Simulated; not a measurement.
MgB2, response to strain

Consider MgB$_{2}$ (space group P6/mmm, No. 191; a = 3.0640 Å, c = 3.4977 Å; relaxed with 0.1 eV smearing). Axes: x lies along a and z along c of the hexagonal cell.

Strains are applied to the cell and any free atomic positions relax.

Method: PBEsol (PAW; 420 eV plane waves; scalar-relativistic without spin-orbit coupling).

Notes on the quantities. energy relative to the base: free energy F; pressure: mean of the normal stresses, compression positive.

| change | volume per atom | energy relative to the base | pressure |
|---|---|---|---|
| base | 9.48 Å³ | 0 meV/atom | 0.0 GPa |
| uniaxial strain ε_zz = −3.00 % | 9.19 Å³ | +7.3 meV/atom | 3.7 GPa |
| uniaxial strain ε_zz = −2.50 % | 9.24 Å³ | +5.0 meV/atom | 3.1 GPa |
| uniaxial strain ε_zz = −2.00 % | 9.29 Å³ | +3.2 meV/atom | 2.4 GPa |
| uniaxial strain ε_zz = −1.50 % | 9.34 Å³ | +1.8 meV/atom | 1.8 GPa |
| uniaxial strain ε_zz = −0.50 % | 9.43 Å³ | +0.2 meV/atom | 0.6 GPa |
| uniaxial strain ε_zz = +0.50 % | 9.53 Å³ | +0.2 meV/atom | -0.6 GPa |
| uniaxial strain ε_zz = +1.50 % | 9.62 Å³ | +1.8 meV/atom | -1.6 GPa |
| uniaxial strain ε_zz = +2.00 % | 9.67 Å³ | +3.1 meV/atom | -2.1 GPa |
| uniaxial strain ε_zz = +2.50 % | 9.72 Å³ | +4.8 meV/atom | -2.6 GPa |

Whether these cells are dynamically stable was not tested. All final runs are without spin polarisation.
